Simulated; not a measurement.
## Amorphous indium oxide (In₄₀O₆₀)

The cell was made by melting and quenching with the CHGNet potential and then relaxed with DFT. O atoms were pushed apart under 1.9 Å during the dynamics, to hinder bonds among them. The hot cell started wider than the set density and was brought back towards it in steps. It is the lowest in DFT energy of 4 quenches. It is a model cell: composition and starting density were chosen by hand, and all elements were melted together. No dispersion term was used.

Methods: PBE, scalar-relativistic without spin-orbit coupling; r2SCAN, scalar-relativistic without spin-orbit coupling. Geometry, pressure, stress and energy are those of the PBE run. Its sampling: a 2×2×2 Γ-centred mesh; Fermi-Dirac width 0.02 eV; no spin polarisation. Other functionals are single points at the zone centre (r2SCAN at 500 eV), free to take moments where seeds were set. At PBE the levels at the filled edge of the gap are localised (band-tail or defect states), and the nearest spread-out levels lie 0.6 eV apart at the zone centre. So small a spacing is near the smearing width and the bands' dispersion over the mesh, so it is a value of this cell and mesh.

```yaml
number_of_atoms_in_the_cell: 100
Density (volume relaxed, without dispersion): 6.50 g/cm^3
volume_per_atom: 14.19 Å³
Pressure on a 2×2×2 Γ-centred mesh: 0.06 GPa
Largest force and stress component on that mesh (the relaxation ran on the zone centre alone): 0.05 eV/Å and 0.1 GPa
Energy relative to bixbyite In2O3 (lowest mix at this level among the phases computed, not always the ambient ones): 159 meV/atom
Level gap on a 2×2×2 Γ-centred mesh (PBE): 0.31 eV
Level gap at the zone centre (PBE): 0.33 eV
Level gap at the zone centre (r2SCAN): 0.75 eV
```

Bonds are counted up to In-In 3.12 Å, In-O 2.60 Å, O-O 1.58 Å. Two cations that share two anions don't count as bonded, nor two that share one unless they lie closer than In-In 3.04 Å.

| Item | Result |
|---|---|
| Mean coordination of In by anions | 5.50 (20 with 5, 20 with 6) |
| Mean coordination of O | 3.67 (1 with 2, 18 with 3, 41 with 4) |
| Mean In-O bond | 2.208 Å (spread 0.093 Å, 220 counted) |
| Bond angle at In | mean 104.8°, spread 28.6° |

Its density started from a set value of 6.18 g/cm³. The quench (nominally 180 K/ps over its main leg) was far faster than any real one, so the model tends to hold more defects than a real film. Values belong to this one cell and scatter from quench to quench. Volume and shape were free in the relaxation.
